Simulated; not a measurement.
SiF₄ (I-43m, No. 217) was calculated with LDA (plane waves, PAW).

Numerical settings: plane-wave cutoff 520 eV, 10×10×10 k mesh, Fermi–Dirac smearing 0.01 eV, scalar-relativistic PAW data made under PBE.

Computed at the level's own relaxed cell.

```
CELL_PARAMETERS angstrom
     -2.56751     2.56751     2.56751
      2.56751    -2.56751     2.56751
      2.56751     2.56751    -2.56751
ATOMIC_POSITIONS crystal
  Si 0.00000 0.00000 0.00000
  F  0.64935 0.64935 0.64935
  F  0.00000 0.00000 0.35065
  F  0.00000 0.35065 0.00000
  F  0.35065 0.00000 0.00000
```

List the 17 lowest band energies at Γ above −25 eV (eV, relative to the valence band maximum), grouping those that round alike.

At Γ: -21.49, -20.13 (×3), -4.72, -3.83 (×3), -1.09 (×2), -0.98 (×3), -0.85 (×3), 7.68.

Note: the relaxation could not lower the start's symmetry, so the cell can be a saddle point above a distorted one.

The program is an electronic-structure code.
